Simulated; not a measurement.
## Monolayer 1T HfS2 under +4 % biaxial strain

All values below come from PBE (plane waves to 420 eV, PAW).

Slab: 3 atoms; k 12x12x1, smearing 0.025 eV, dipole-corrected; all atoms relaxed; held to the start's symmetry, so lower structures may exist; no spin, no spin-orbit, no U.

```yaml
gap_of_the_slab_on_its_k_mesh: 1.73 eV
highest_filled_level_below_the_top_vacuum_level: 6.65 eV
energy_released_by_relaxation: 0.046 eV
cost: about 40 core-seconds (a rough figure)
```
